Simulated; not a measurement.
A computed series for BaTiO3: pressure series

Start from BaTiO₃ (space group P4mm, No. 99; a = 3.973 Å, c = 4.112 Å).

Cell and atoms are relaxed at each pressure.

The values are results of Kohn–Sham DFT with the r2SCAN functional, run with PAW and 500 eV plane waves, no SOC, earlier PAW set, not measurements.

Computed cases, in order: pressure −2 GPa; pressure −1 GPa; 0 GPa (base); pressure 1.8 GPa; pressure 4.2 GPa; pressure 9 GPa; pressure 18 GPa; pressure 30 GPa; pressure 45 GPa; pressure 60 GPa.

### Question
Between which two neighbouring cases does the gap turn between direct and indirect?

### Answer
Between pressure 9 GPa (2.31 eV, indirect, A → Γ) and pressure 18 GPa (2.38 eV, direct at Γ). The whole series: pressure −2 GPa: 2.22 eV, indirect, A → Γ; pressure −1 GPa: 2.23 eV, indirect, A → Γ; 0 GPa (base): 2.23 eV, indirect, A → Γ; pressure 1.8 GPa: 2.25 eV, indirect, A → Γ; pressure 4.2 GPa: 2.27 eV, indirect, A → Γ; pressure 9 GPa: 2.31 eV, indirect, A → Γ; pressure 18 GPa: 2.38 eV, direct at Γ; pressure 30 GPa: 2.41 eV, direct at Γ; pressure 45 GPa: 2.43 eV, direct at Γ; pressure 60 GPa: 2.44 eV, direct at Γ.

Load acts through the strain it causes; cell and atoms are relaxed under it. Whether these cells are dynamically stable was not tested. Competing high-pressure phases were not computed. The final runs are not spin-polarised. The tetragonal distortion shrinks under pressure and is gone by 18 GPa: the cells up to 9 GPa are tetragonal (P4mm), those from 18 GPa on are cubic (Pm-3m), so the gap turns direct across a change of structure. k-point labels follow each cell's own Brillouin zone.
